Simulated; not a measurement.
Cubic perovskite CsCaF3 was calculated with r²SCAN (plane waves, PAW).

Numerical settings: plane-wave cutoff 560 eV, 8×8×8 k mesh, Fermi–Dirac smearing 0.01 eV, scalar-relativistic PAW data made under PBE.

The volume scan:

```
V (Å³/atom)  E − E_lowest (meV/atom)  P (GPa)
-----------  -----------------------  -------
17.324                         12.81     3.94
17.692                          5.46     2.47
18.061                          1.32     1.16
18.429                          0.00     0.00
18.798                          1.23    -1.04
19.167                          4.70    -1.96
19.535                         10.18    -2.79
```

Question: Estimate the bulk modulus from the pressures at 18.061 and 18.798 Å³/atom, and compare it with a fit to all energies.

Answer: B = −V dP/dV. Between V = 18.061 and 18.798 Å³/atom, dP/dV = (-1.04 − (1.16))/(18.798 − 18.061) = -2.99 GPa per Å³/atom; at the midpoint 18.429 Å³/atom this gives B ≈ 55.0 GPa. The third-order Birch–Murnaghan fit gives V0 = 18.429 Å³/atom, B0 = 54.9 GPa, B′ = 4.8, which lies within 1 % of that estimate.

Measured, for comparison: bulk modulus 50.9 GPa (room temperature, not corrected to a static lattice; as tabulated in Vaitheeswaran et al. (2016), arXiv:1609.00541). Computed less measured: bulk modulus +8 % (against room or unstated temperature, where such soft solids are markedly softer).

Note: the relaxation could not lower the start's symmetry, so the cell can be a saddle point above a distorted one.

Spin–orbit coupling is not included.

The computed numbers hold no vibrational or temperature effects.
